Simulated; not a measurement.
This concerns the surface energy of the Tl(0001) slab, the mean of its two faces. Reaction: 9 Tl (hcp) → cell A.

Cell A: a slab of Tl (hcp, P6₃/mmc) cut along (0001), 9 atoms, hexagonal cell of 3.59 Å (11.2 Å²), symmetry P-6m2 within 0.02 Å, 22.4 Å thick under 16 Å of vacuum, in-plane vectors held at the crystal's; planes from bottom to top: Tl × 9; all atoms within 0.5 Å of the crystal's sites, in a cell too small to show a reconstruction; spin state with PBE: run without spin, k-point mesh 15×15×1.
```
Tl
1.0
    3.58838     0.00000     0.00000
    1.79419     3.10763     0.00000
    0.00000     0.00000    38.33889
Tl
9
Direct
  0.00000   0.00000   0.20752
  0.66667   0.66667   0.28105
  0.00000   0.00000   0.35298
  0.66667   0.66667   0.42631
  0.00000   0.00000   0.50000
  0.66667   0.66667   0.57369
  0.00000   0.00000   0.64702
  0.66667   0.66667   0.71895
  0.00000   0.00000   0.79248
```

Reference: Tl (hcp, P6₃/mmc), 2 atoms in the cell, the relaxed perfect crystal repeated, atoms not moved again, k-point mesh 15×15×8 on the run's own vectors.

Plane-wave PAW calculations with the program, its default PAW set, cutoff 420 eV. The structures are at rest with PBE, within the held lattices. Neutral cells; Fermi-Dirac smearing of at most 0.10 eV in the solids, energies taken to zero width. A dispersion term (D3(BJ), or D4 for r2SCAN) was computed beside these levels and is taken off wherever the name lacks it. No zero-point or thermal terms. No structure search was made; lower ones may exist. The runs are scalar-relativistic, without spin-orbit coupling. Values are for these cell sizes.

Problem. Predict the value from PBE.

Solution. 0.26 J/m², for 9 Tl (hcp) → cell A.
